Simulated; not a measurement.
**rock-salt TiC (1 1 1) on corundum (0 0 1), 1 O added to 3 surface sites at each interface (film strained to the substrate, started from cuts of the bulks and a machine-learned relaxation)**

A periodic stack without vacuum, rock-salt TiC (1 1 1) on corundum (0 0 1), 1 O added to 3 surface sites at each interface (film strained to the substrate, started from cuts of the bulks and a machine-learned relaxation): substrate slab Al36O54, film C28Ti28O2, surface cells [[-1, 1], [-2, -1]] and [[-2, 3], [-3, 1]], film strained by +2.7 and +2.7 %, outermost planes Al/Al and C/Ti as cut, which need not be the usual terminations and can put a slab off its formula.

The start was prepared with a machine-learned potential, and the result is one local minimum, with the in-plane cell held and forces under 0.04 eV/Å; the film can end far from its bulk form. Here the C-faced side of the film has largely come away from the substrate: only the added O, bound to one C of the film, bridges to an Al, and no C or Ti on that side touches the substrate. The Al–Ti and O–Ti contacts are all at the other interface.

Method: PBE (plane waves to 420 eV, PAW). Spin–orbit coupling is left out; the runs are not spin-polarised; PBE gaps are too small against experiment. Its k-point mesh 4×4×1, Fermi–Dirac width 0.05 eV.

| Property | Value |
|---|---|
| interface area | 60.1 Å² |
| period | 26.44 Å |
| gaps between the outermost atoms at the two interfaces, C-faced side first (the film's outermost atom is the added O at both, so these are not the distances to the film's own C and Ti planes) | 1.83 and 1.26 Å |
| Al–Ti contacts across the interfaces within 1.22 times the sum of covalent radii | 6, mean 2.93 Å |
| O–Ti contacts across the interfaces within 1.22 times the sum of covalent radii | 4, mean 2.46 Å |
| Al–O contacts across the interfaces within 1.22 times the sum of covalent radii | 1, mean 1.83 Å |

```
CELL_PARAMETERS angstrom
      8.32372    -0.00082    -0.29658
      4.16108     7.21260    -0.19005
     -6.16760    -2.76098    26.69335
ATOMIC_POSITIONS crystal
  Al 0.72942 0.66887 0.08007
  Al 0.39588 0.34481 0.08152
  Al 0.05654 0.00754 0.07968
  Al 0.69805 0.31066 0.01919
  Al 0.37868 0.99441 0.05848
  Al 0.01314 0.65581 0.02040
  Al 0.05310 0.34012 0.07167
  Al 0.71727 0.00746 0.07076
  Al 0.38853 0.66551 0.07070
  Al 0.77493 0.37089 0.15216
  Al 0.44465 0.03901 0.15795
  Al 0.10726 0.70280 0.15220
  O  0.48434 0.42856 0.04122
  O  0.13084 0.10836 0.03311
  O  0.78068 0.77722 0.03408
  O  0.81418 0.44837 0.03265
  O  0.47322 0.11135 0.03717
  O  0.14490 0.77886 0.03780
  O  0.97829 0.25220 0.11666
  O  0.62400 0.91753 0.11268
  O  0.32308 0.59333 0.12158
  O  0.30024 0.23878 0.11737
  O  0.95380 0.91844 0.11813
  O  0.62570 0.59080 0.11856
  O  0.97529 0.56391 0.12125
  O  0.65210 0.22504 0.11997
  O  0.31493 0.91182 0.11211
  O  0.14947 0.45018 0.04912
  O  0.82565 0.07843 0.03416
  O  0.46950 0.75411 0.02923
  Al 0.84376 0.41105 0.25522
  Al 0.51164 0.07882 0.25760
  Al 0.17632 0.74469 0.25482
  Al 0.11644 0.38120 0.17204
  Al 0.79308 0.05006 0.17272
  Al 0.45894 0.70216 0.17284
  Al 0.82984 0.73675 0.23541
  Al 0.49723 0.40295 0.23621
  Al 0.16438 0.07020 0.23589
  Al 0.21741 0.43867 0.31922
  Al 0.88585 0.10350 0.31916
  Al 0.55231 0.76930 0.31917
  O  0.90779 0.49227 0.20226
  O  0.58005 0.15565 0.20237
  O  0.24237 0.82830 0.20120
  O  0.91410 0.18686 0.20213
  O  0.57398 0.85114 0.20190
  O  0.24395 0.51782 0.20134
  O  0.75875 0.65637 0.28451
  O  0.42558 0.32281 0.28478
  O  0.09234 0.98871 0.28438
  O  0.06594 0.65330 0.28408
  O  0.73383 0.31908 0.28469
  O  0.40014 0.98639 0.28497
  O  0.09576 0.29417 0.28496
  O  0.76248 0.95968 0.28470
  O  0.42777 0.62766 0.28419
  O  0.60719 0.48719 0.20243
  O  0.26856 0.16074 0.20215
  O  0.93325 0.82745 0.20110
  Al 0.28668 0.47663 0.41841
  Al 0.94835 0.14608 0.41819
  Al 0.61619 0.80896 0.41825
  Al 0.89657 0.77784 0.33702
  Al 0.56478 0.44451 0.33820
  Al 0.23042 0.11138 0.33705
  Al 0.94185 0.47294 0.40805
  Al 0.61025 0.14223 0.40843
  Al 0.27906 0.80451 0.40813
  Al 0.97750 0.82735 0.45990
  Al 0.65197 0.49857 0.47047
  Al 0.31070 0.16088 0.46024
  O  0.35005 0.56184 0.36718
  O  0.02011 0.22739 0.36785
  O  0.68634 0.89516 0.36829
  O  0.35501 0.25031 0.36807
  O  0.02209 0.91634 0.36813
  O  0.68845 0.58475 0.36714
  O  0.86685 0.38030 0.44892
  O  0.53846 0.04467 0.45067
  O  0.20541 0.71136 0.45075
  O  0.18326 0.39093 0.45054
  O  0.84995 0.05770 0.45085
  O  0.51699 0.71913 0.44913
  O  0.85900 0.70212 0.45083
  O  0.52839 0.37023 0.44954
  O  0.19205 0.03541 0.45048
  O  0.04344 0.55977 0.36818
  O  0.71163 0.22293 0.36725
  O  0.37697 0.89289 0.36788
  C  0.03601 0.18749 0.62770
  C  0.73991 0.04717 0.62689
  C  0.19972 0.75611 0.62605
  C  0.46742 0.89457 0.62584
  C  0.89795 0.60311 0.61656
  C  0.80129 0.56180 0.57701
  C  0.33922 0.32470 0.62681
  C  0.71712 0.69263 0.71016
  C  0.43291 0.55335 0.71073
  C  0.85885 0.26782 0.71078
  C  0.14503 0.41076 0.71103
  C  0.57434 0.12297 0.71281
  C  0.28783 0.98286 0.71281
  C  0.00084 0.83575 0.71118
  C  0.39971 0.20858 0.80400
  C  0.11032 0.06246 0.80377
  C  0.54095 0.77829 0.80502
  C  0.82631 0.92480 0.80630
  C  0.25416 0.64080 0.80484
  C  0.96555 0.49870 0.80391
  C  0.68016 0.35187 0.80501
  C  0.08612 0.73351 0.90385
  C  0.78793 0.57917 0.89858
  C  0.21448 0.28236 0.88569
  C  0.50298 0.44815 0.90238
  C  0.93520 0.15564 0.90466
  C  0.65244 0.00740 0.90482
  C  0.37049 0.87282 0.90667
  Ti 0.90123 0.43043 0.66701
  Ti 0.59024 0.28187 0.66869
  Ti 0.01115 0.01189 0.66302
  Ti 0.30322 0.15288 0.66426
  Ti 0.73157 0.86138 0.66382
  Ti 0.43799 0.74446 0.66864
  Ti 0.17125 0.58085 0.66103
  Ti 0.55609 0.95650 0.75840
  Ti 0.26672 0.81106 0.75811
  Ti 0.69992 0.52233 0.75594
  Ti 0.98644 0.66855 0.75769
  Ti 0.41234 0.38125 0.75808
  Ti 0.13023 0.23370 0.75735
  Ti 0.84431 0.09107 0.75811
  Ti 0.23620 0.46579 0.84666
  Ti 0.94632 0.31838 0.84607
  Ti 0.38086 0.03189 0.84875
  Ti 0.66492 0.18000 0.84979
  Ti 0.09396 0.89795 0.85236
  Ti 0.80224 0.75439 0.84809
  Ti 0.52051 0.60944 0.84923
  Ti 0.90767 0.98271 0.94497
  Ti 0.65327 0.81672 0.94347
  Ti 0.05811 0.53436 0.92728
  Ti 0.35011 0.69991 0.94367
  Ti 0.76719 0.40801 0.93998
  Ti 0.45965 0.27323 0.93509
  Ti 0.19787 0.14610 0.93899
  O  0.70407 0.52284 0.53983
  O  0.25692 0.35466 0.97142
```
